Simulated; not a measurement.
Consider this model of amorphous Al36O52 on rock-salt TiN (111). The frame is taken from a snapshot of dynamics held at 1350 K (mean kinetic temperature of the stretch 1445 K), run with the CHGNet potential and a short-range wall. O and N atoms were pushed apart under 1.9 Å during the dynamics, to hinder bonds among them. The film was packed at a set density and make-up, and crystal atoms are held in the hot stages. The stretch lasted under a few ps.

```
CELL_PARAMETERS angstrom
      9.00904     0.00000     0.00000
      0.00000    10.40274     0.00000
      0.00000     0.00000    19.19039
ATOMIC_POSITIONS crystal
  N  0.14520 0.07039 0.02446
  N  0.00626 0.34580 0.01754
  N  0.17306 0.59891 0.01777
  N  0.97781 0.83350 0.02153
  N  0.45511 0.06853 0.99531
  N  0.36543 0.33886 0.01549
  N  0.48436 0.59331 0.00905
  N  0.31226 0.84049 0.99487
  N  0.81980 0.09604 0.02364
  N  0.66719 0.32838 0.01417
  N  0.80876 0.59570 0.99994
  N  0.63277 0.85833 0.00833
  N  0.00000 0.00000 0.14340
  N  0.16667 0.25000 0.14340
  N  0.00000 0.50000 0.14340
  N  0.16667 0.75000 0.14340
  N  0.33333 0.00000 0.14340
  N  0.50000 0.25000 0.14340
  N  0.33333 0.50000 0.14340
  N  0.50000 0.75000 0.14340
  N  0.66666 0.00000 0.14340
  N  0.83333 0.25000 0.14340
  N  0.66666 0.50000 0.14340
  N  0.83333 0.75000 0.14340
  N  0.17947 0.39446 0.27326
  N  0.02310 0.14814 0.27407
  N  0.18548 0.90772 0.28986
  N  0.99014 0.67929 0.27921
  N  0.54934 0.39636 0.27510
  N  0.36628 0.17143 0.28392
  N  0.51199 0.91122 0.27186
  N  0.33534 0.64806 0.27737
  N  0.85252 0.40158 0.27077
  N  0.67670 0.16984 0.27199
  N  0.83436 0.91100 0.26900
  N  0.67246 0.65765 0.27509
  Ti 0.98950 0.16685 0.08096
  Ti 0.17458 0.41765 0.07517
  Ti 0.99913 0.66425 0.08178
  Ti 0.18229 0.89569 0.07977
  Ti 0.33349 0.14377 0.06572
  Ti 0.49963 0.42845 0.07100
  Ti 0.33889 0.64949 0.08880
  Ti 0.47411 0.90917 0.08854
  Ti 0.66010 0.18748 0.07880
  Ti 0.80630 0.41987 0.07574
  Ti 0.65293 0.66806 0.08766
  Ti 0.80755 0.91626 0.07655
  Ti 0.16667 0.08333 0.20729
  Ti 0.00000 0.33333 0.20729
  Ti 0.16667 0.58334 0.20729
  Ti 0.00000 0.83334 0.20729
  Ti 0.50000 0.08333 0.20729
  Ti 0.33333 0.33333 0.20729
  Ti 0.50000 0.58334 0.20729
  Ti 0.33333 0.83334 0.20729
  Ti 0.83333 0.08333 0.20729
  Ti 0.66666 0.33333 0.20729
  Ti 0.83333 0.58334 0.20729
  Ti 0.66666 0.83334 0.20729
  Ti 0.02247 0.97388 0.33743
  Ti 0.19876 0.24390 0.33752
  Ti 0.03731 0.49205 0.33690
  Ti 0.16952 0.72301 0.32843
  Ti 0.34906 0.98482 0.34617
  Ti 0.50647 0.23907 0.34451
  Ti 0.38126 0.48555 0.32101
  Ti 0.51365 0.75506 0.33586
  Ti 0.69001 0.99160 0.34360
  Ti 0.86940 0.21958 0.33644
  Ti 0.71588 0.51212 0.35000
  Ti 0.82222 0.75668 0.33776
  Al 0.66686 0.03535 0.96608
  Al 0.29744 0.32860 0.73047
  Al 0.65875 0.53170 0.94698
  Al 0.76842 0.17281 0.82831
  Al 0.55030 0.41038 0.81082
  Al 0.99398 0.77007 0.73098
  Al 0.13613 0.77323 0.95373
  Al 0.78229 0.98815 0.68429
  Al 0.33072 0.33679 0.58952
  Al 0.05831 0.66602 0.46337
  Al 0.58375 0.08726 0.50855
  Al 0.83327 0.42199 0.80484
  Al 0.98534 0.53039 0.96596
  Al 0.45759 0.16956 0.88564
  Al 0.12772 0.52961 0.82385
  Al 0.36633 0.63388 0.73404
  Al 0.09352 0.07614 0.74331
  Al 0.98361 0.92836 0.48444
  Al 0.47409 0.59835 0.56832
  Al 0.03872 0.48171 0.61910
  Al 0.14875 0.10341 0.50614
  Al 0.25886 0.43232 0.47172
  Al 0.65981 0.70981 0.80798
  Al 0.24616 0.01276 0.94939
  Al 0.78639 0.77664 0.95749
  Al 0.87435 0.19992 0.59557
  Al 0.35373 0.89760 0.50715
  Al 0.60829 0.65771 0.46383
  Al 0.91870 0.92393 0.84493
  Al 0.85879 0.26400 0.95297
  Al 0.13729 0.26162 0.85474
  Al 0.49110 0.75265 0.96506
  Al 0.46783 0.07841 0.63551
  Al 0.84548 0.70803 0.59357
  Al 0.35528 0.46409 0.94542
  Al 0.45007 0.96269 0.77265
  O  0.97454 0.11237 0.53183
  O  0.33524 0.88394 0.41962
  O  0.68803 0.61958 0.55271
  O  0.14674 0.22913 0.76551
  O  0.53678 0.09024 0.41649
  O  0.42863 0.73886 0.52025
  O  0.57978 0.02201 0.69915
  O  0.79504 0.92568 0.91642
  O  0.12977 0.53251 0.53075
  O  0.81894 0.45730 0.90162
  O  0.51704 0.59725 0.39977
  O  0.44085 0.44220 0.53280
  O  0.05536 0.91866 0.77061
  O  0.43032 0.01895 0.54844
  O  0.68872 0.14164 0.57511
  O  0.62911 0.69060 0.89731
  O  0.36933 0.48263 0.78046
  O  0.22090 0.14146 0.90312
  O  0.18083 0.67370 0.76300
  O  0.96943 0.63454 0.64811
  O  0.67127 0.17460 0.90420
  O  0.94791 0.76774 0.52371
  O  0.79725 0.02868 0.78182
  O  0.43577 0.27109 0.80906
  O  0.91266 0.36816 0.59557
  O  0.03470 0.80489 0.39675
  O  0.84805 0.77223 0.79868
  O  0.94150 0.22116 0.86957
  O  0.92540 0.09753 0.67497
  O  0.12870 0.09037 0.40104
  O  0.01109 0.45832 0.77165
  O  0.21290 0.55796 0.41045
  O  0.71070 0.29282 0.76758
  O  0.52559 0.44989 0.89931
  O  0.84360 0.98185 0.42878
  O  0.23254 0.28253 0.51674
  O  0.46380 0.00908 0.85899
  O  0.84701 0.84321 0.65743
  O  0.33921 0.34948 0.39611
  O  0.69062 0.53538 0.77726
  O  0.42114 0.24860 0.65699
  O  0.19191 0.39281 0.65392
  O  0.66540 0.80712 0.42615
  O  0.20290 0.41466 0.88481
  O  0.48492 0.77015 0.77939
  O  0.11505 0.91879 0.90446
  O  0.41657 0.58804 0.65366
  O  0.87328 0.60800 0.40573
  O  0.30547 0.04653 0.71476
  O  0.08766 0.63031 0.90017
  O  0.00645 0.32581 0.38601
  O  0.16902 0.93351 0.52331
```

Method: PBE, scalar-relativistic without spin-orbit coupling (plane waves to 420 eV, PAW). Sampling: a 2×2×1 Γ-centred mesh; Fermi-Dirac width 0.1 eV; no spin polarisation.

### Question
What static pressure (without the ions' kinetic part) does the frame have on this sampling and cutoff?

### Answer
0.31 GPa

### Question
Which atoms bear the largest forces, and how large is the r.m.s. force component?

### Answer
Al100 (6.48 eV/Å along [0.49, 0.69, 0.53]), O126 (6.18 eV/Å along [0.30, 0.75, -0.59]), Al99 (5.64 eV/Å along [-0.14, -0.97, -0.22]), Al93 (5.25 eV/Å along [0.50, 0.77, -0.39]), Al87 (5.23 eV/Å along [0.53, 0.83, 0.17]), N29 (4.99 eV/Å along [-0.74, 0.52, 0.43]), O119 (4.68 eV/Å along [-0.30, -0.72, -0.62]), Al83 (4.47 eV/Å along [0.41, 0.13, -0.90]). The r.m.s. component is 1.38 eV/Å.
